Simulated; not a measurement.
## Defect calculation: H interstitial in HfSiO4 (I4_1/amd)

Calculation: PBE, PAW (plane waves to 420 eV). A √2×√2×2 supercell of the conventional tetragonal cell, with 96 sites, was used; the energies come from a 2×2×2 shifted sampling of its zone. Site at the start: void with 4O nearest, no. 1. Charged cells carry a point-charge image correction with potential alignment at far atoms. Dielectric constants: PBE linear response of the host. Host gap at this level: 5.31 eV. Finite-size and sampling errors can reach tenths of an eV here. Levels are measured in PBE's own, too narrow, gap. Spin–orbit coupling is left out, which matters for these heavy elements. Each state is the lowest found from its start.

Formation energies E_f are given with the Fermi level at the valence-band maximum. Chemical conditions: O-rich (Δμ(H) = -1.25 eV, bounded by monoclinic HfO2, H2O molecule; only phases computed here count, gases as isolated molecules at 0 K). Reference phases: H: H2 molecule in a box.

The name describes the start; the neighbours show where the added atom ended.

| charge | moment (μB) | largest move off a lattice site (Å) | neighbours of the added atom at the end (Å) | image correction with alignment (eV) | E_f, O-rich (eV) |
|---|---|---|---|---|---|
| +1 | not spin-polarised | 0.35 | O 1.01, O 1.88, Si 2.18 | 0.17 | -0.23 |
| 0† | 1.0 | 0.57 | O 1.02, O 1.70, Si 2.19 | 0.00 | 4.93 |
| −1 | not spin-polarised | 0.92 | O 0.99, O 1.67, O 2.14, Si 2.16, O 2.19 | 0.07 | 9.57 |

† Not settled in this cell, so no level is given: charge 0: carriers not clearly localised.

Flagged in the runs: a host whose relaxation on this sampling wasn't shown to rest, a strain field that reaches the edge of the cell.
